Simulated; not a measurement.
Partial pair distribution functions of a relaxed model of amorphous C$_{60}$N$_{6}$, broadened by 0.06 Å; density 2.18 g/cm³. Computed with PBE-D3(BJ), scalar-relativistic without spin-orbit coupling (plane waves to 420 eV, PAW).

Preparation: random packing, a CHGNet melt and quench, and a DFT relaxation. N atoms were pushed apart under 1.9 Å during the dynamics, to hinder bonds among them. The hot cell started wider than the set density and was brought back towards it in steps. It is the lowest in DFT energy of 2 quenches. It is a model cell: composition and starting density were chosen by hand, and all elements were melted together. The geometry includes D3(BJ) dispersion. A short ab initio anneal came between quench and relaxation. Its density started from a set value of 2.76 and ended at 2.18 g/cm³. The simulated quench (nominally 790 K/ps over its main leg) is rapid and tends to freeze in more defects than a deposited or slowly cooled glass has. A cell of this size samples the disorder only roughly. The volume was free in the relaxation, at fixed shape. Stress components on the final sampling reach 6.5 GPa. On a 2×2×2 Γ-centred mesh force components of up to 0.22 eV/Å stay, since the relaxation ran on one k-point at (1/4, 1/4, 1/4).

```
r (Å)  g C-C  g C-N
-----  -----  -----
1.00    0.00   0.02
1.10    0.00   0.45
1.20    0.07   1.44
1.30    1.37   3.14
1.40    4.69   2.81
1.50    3.64   1.38
1.60    0.94   0.39
1.70    0.19   0.02
1.80    0.01   0.00
1.90    0.00   0.00
2.00    0.01   0.00
2.10    0.08   0.01
2.20    0.20   0.28
2.30    1.00   1.24
2.40    2.09   2.04
2.50    2.10   1.43
2.60    1.41   1.16
2.70    1.05   0.87
2.80    0.93   0.77
2.90    0.74   1.07
3.00    0.70   1.09
3.10    0.72   0.77
3.20    0.72   0.87
3.30    0.67   1.18
3.40    0.76   1.58
3.50    0.93   1.19
3.60    1.02   1.18
3.70    1.17   1.48
3.80    1.02   1.48
3.90    0.96   1.28
4.00    0.91   1.01
4.10    0.94   0.97
4.20    1.21   0.97
```

Within 1.78 Å each C has 2.80 C neighbours on average.
